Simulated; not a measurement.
Tetragonal perovskite PbTiO3, treated with PBEsol (PAW).

Numerical settings: plane-wave cutoff 560 eV, 6×6×6 k mesh, Fermi–Dirac smearing 0.01 eV, no spin polarisation, scalar-relativistic PAW data made under PBE.

Starting structure:

```
PbTiO3
1.0
    3.90000     0.00000     0.00000
    0.00000     3.90000     0.00000
    0.00000     0.00000     4.15000
Ti Pb O
1 1 3
Direct
  0.50000   0.50000   0.53800
  0.00000   0.00000   0.00000
  0.50000   0.50000   0.11200
  0.00000   0.50000   0.61200
  0.50000   0.00000   0.61200
```

### Question
Into what structure does the relaxation of cell and atoms lead at this level, with the symmetry of the start kept?

### Answer
The volume increases by 0.7 %; final space group P4mm.
```
PbTiO3
1.0
    3.85912     0.00000     0.00000
    0.00000     3.85912     0.00000
    0.00000     0.00000     4.26726
Ti Pb O
1 1 3
Cartesian
  1.92956   1.92956   2.26070
  0.00000   0.00000  -0.04506
  1.92956   1.92956   0.49985
  0.00000   1.92956   2.64067
  1.92956   0.00000   2.64067
```

The program is a quantum-chemistry and plane-wave code.
